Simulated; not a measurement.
Take BaTiO₃ (space group P4mm, No. 99) as the base.

```
BaTiO3
1.0
    3.98510     0.00000     0.00000
    0.00000     3.98510     0.00000
    0.00000     0.00000     4.20426
Ti Ba O
1 1 3
Direct
  0.50000   0.50000   0.45787
  0.00000   0.00000   0.94066
  0.50000   0.50000   0.88874
  0.50000   0.00000   0.40937
  0.00000   0.50000   0.40937
```

Cartesian axes are those of the cell as printed.

Level of theory: Kohn–Sham DFT with the PBE functional, run with PAW and 420 eV plane waves, without spin-orbit coupling, earlier PAW set.

Perturbation: a pure shear with ε_yz = ε_zy = 0.0157; the atoms relax in the strained cell.

Problem. Predict the stress tensor and what it implies for the stiffness.

Solution. Stress of the strained cell less that of the base (GPa, compression positive):
```
   0.15    0.00    0.00
   0.00    2.01   -2.37
   0.00   -2.37    0.26
```

Then −Δσ/γ with γ = 2ε = 0.0314 gives secant stiffness values (nonlinear terms included at this strain): C44 ≈ 76 GPa.

Whether these cells are dynamically stable was not tested. The final runs are not spin-polarised.
